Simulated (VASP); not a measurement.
# CuI: band gap against strain

CuI (zinc blende, F-43m, 26.159 Å³/atom and stress up to 0.08 GPa in the relaxed cell, cube axes along x, y and z) under an engineering shear γ in the xy plane. PBEsol in VASP (plane waves, PAW), 480 eV, 10×10×10 Γ-centred mesh, Gaussian smearing 0.05 eV; ions are relaxed, or left where forces stay under 0.02 eV/Å, within the symmetry of each cell. Against the start cell, which lies near the measured one, the relaxed cell differs by -5.5 % in volume; the values below rest on it. Gaps are the smallest on the run's k-mesh, which can miss an edge that lies off it, without spin-orbit coupling; in all rows the valence edge lies at Γ and the conduction edge at Γ.

Here s stands for strain and Eg for gap.

| strain (%) | gap (eV) |
|---|---|
| 0.00 | 1.200 |
| 0.50 | 1.196 |
| 1.00 | 1.191 |
| 1.50 | 1.185 |
| 3.00 | ? |

### Question
Using a straight line, estimate the missing Eg at s = 3.00 from the other rows, showing the fit.

### Answer
Means: s 0.75000, Eg 1.1930. About the means, the sum of products is -0.012500 and the sum of squares of s is 1.2500; the slope is their ratio. Least squares gives Eg = 1.2005 - 0.01000·s. Residuals (row less fit): -0.0005, 0.0005, 0.0005, -0.0005; standard error 0.0007 (degrees of freedom: 2). Over these rows the gap moves by -1.00 ± 0.06 eV per unit strain. At the withheld row, Eg = 1.2005 - 0.01000 × 3.0 = 1.1705 eV. The calculation gives 1.168 eV, 0.0025 eV below the prediction (7.8 % of the range of Eg in the table). The row lies outside the fitted rows, so this is an extrapolation. From the scatter of the fitted rows alone, a prediction at this place has a standard error of 0.0016 eV, so the miss is 1.6 times that.

A polynomial of degree 2 through the 6 other runs of the series gives 1.168 there, so most of the miss is curvature that the fit leaves out. Spin-orbit coupling is left out, which can shift this property for CuI. Rows are the converged runs of the series near zero and its far end, less any whose ions stayed unrelaxed beside relaxed ones; series whose fitted rows scatter by over a few per cent of the range, as at a crossing or softening among them, aren't shown in this form. Most that stay on the fit to the last digits aren't either.
